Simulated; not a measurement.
**How the smallest direct gap on the k points sampled of GaAlP2 (P-4m2, No. 115, 4 atoms in the cell; start mp-1228888) moves with the method**

No measured value is used here.

```json
[
 {"level (code)": "dielectric-dependent PBEsol hybrid", "value (eV)": "2.10"},
 {"level (code)": "HSE06", "value (eV)": "2.33"},
 {"level (code)": "PBE0", "value (eV)": "3.00"}
]
```

At these levels the smallest gap is indirect and lower: dielectric-dependent PBEsol hybrid 2.03, HSE06 2.27, PBE0 2.94 eV. Computed values are for a static lattice. Spin–orbit coupling is included only where a level's name says +SOC; with heavier elements it mostly lowers gaps and can invert bands.  The dielectric-dependent PBEsol hybrid took an exact-exchange fraction of 0.106 (1/ε∞ as computed). Values are at the PBEsol cell. The program's density-functional and Hartree–Fock values are scalar-relativistic unless marked +SOC, with PAW data made under PBE.

A start named mp-… is a Materials Project structure, which need not be a measured phase.

The program is a first-principles code.
